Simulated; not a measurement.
L1₂ (Cu3Au-type) Pt₃Co was calculated with BLYP (PAW).

Numerical settings: plane-wave cutoff 520 eV, 14×14×14 k mesh, Fermi–Dirac smearing 0.05 eV, spin-polarised with parallel moments, scalar-relativistic PAW data made under PBE.

Cell (measured lattice):

```
CELL_PARAMETERS angstrom
     -3.83100     0.00000     0.00000
      0.00000    -3.83100     0.00000
      0.00000     0.00000    -3.83100
ATOMIC_POSITIONS crystal
  Co 0.00000 0.00000 0.00000
  Pt 0.00000 0.50000 0.50000
  Pt 0.50000 0.00000 0.50000
  Pt 0.50000 0.50000 0.00000
```
Starting moments (μB, in the order of the record's atoms Co Pt Pt Pt): 2.0 0.0 0.0 0.0.

Problem. Estimate the magnetic moment (largest site, within a sphere) that the calculation returns.

Solution. 
- magnetic moment (largest site, within a sphere) = 1.87 μB

The run finds no gap.

Note: cell and atoms aren't relaxed at this level (pressure 24.6 GPa).

Moments are spin moments.

Spin–orbit coupling is not included.

Static lattice: no zero-point or thermal effects.
